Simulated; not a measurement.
```
CELL_PARAMETERS angstrom
      4.21475     0.00000     0.00000
      0.00000     4.21475     0.00000
      0.00000     0.00000    33.16523
ATOMIC_POSITIONS crystal
  Al 0.00000 0.00000 0.00050
  As 0.50000 0.00000 0.04192
  Al 0.50000 0.50000 0.08337
  As 0.00000 0.50000 0.12482
  Al 0.00000 0.00000 0.16626
  As 0.50000 0.00000 0.20770
  Al 0.50000 0.50000 0.24914
  As 0.00000 0.50000 0.29058
  Al 0.00000 0.00000 0.33203
  As 0.50000 0.00000 0.37347
  Al 0.50000 0.50000 0.41490
  As 0.00000 0.50000 0.45614
  Ga 0.00000 0.00000 0.49824
  As 0.50000 0.00000 0.54014
  Ga 0.50000 0.50000 0.58201
  As 0.00000 0.50000 0.62390
  Ga 0.00000 0.00000 0.66580
  As 0.50000 0.00000 0.70770
  Ga 0.50000 0.50000 0.74960
  As 0.00000 0.50000 0.79150
  Ga 0.00000 0.00000 0.83339
  As 0.50000 0.00000 0.87526
  Ga 0.50000 0.50000 0.91716
  As 0.00000 0.50000 0.95926
```

Levels used, each named beside its values: PBE (plane waves to 420 eV, PAW); HSE06 (plane waves to 420 eV, PAW); HSE06 with spin-orbit coupling (plane waves to 420 eV, PAW). Geometries and values that name no level are of the first. Values not marked SOC have no spin–orbit coupling; PBE gaps are too small against experiment. Its k-point mesh 7×7×1, Fermi–Dirac width 0.01 eV. HSE06 ran on meshes of its own (4×4×1, 5×5×4, 4×4×3); its edges and gaps are taken over the mesh and over extra points off it, mostly where PBE has its edges.

Problem. This cell holds two materials in layers. Name them, and give its gap and band alignment.

Solution. A (001) superlattice of 6 double layers of AlAs and 6 of GaAs (both in the zinc blende type), in-plane lattice that of InP; the cell holds Al6As12Ga6. Offsets are the edge of GaAs less that of AlAs.
* **strain of bulk AlAs held on this lattice, in plane and along the normal**: +4.05 %, then -4.01 %
* **strain of bulk GaAs held on this lattice, in plane and along the normal**: +3.74 %, then -3.25 %
* **PBE gap of the superlattice over the mesh and listed points off it**: 0.33 eV
* **HSE06 gap of the superlattice over the mesh and listed points off it**: 1.04 eV
* **HSE06+SOC gap of the superlattice over the mesh and listed points off it**: 0.99 eV
* **valence offset with the HSE06 line-up**: +0.49 eV
* **conduction offset with the HSE06 line-up**: -0.85 eV
* **valence offset (HSE06+SOC)**: +0.50 eV
* **conduction offset (HSE06+SOC)**: -0.84 eV
* **alignment (HSE06+SOC)**: type I (straddling)
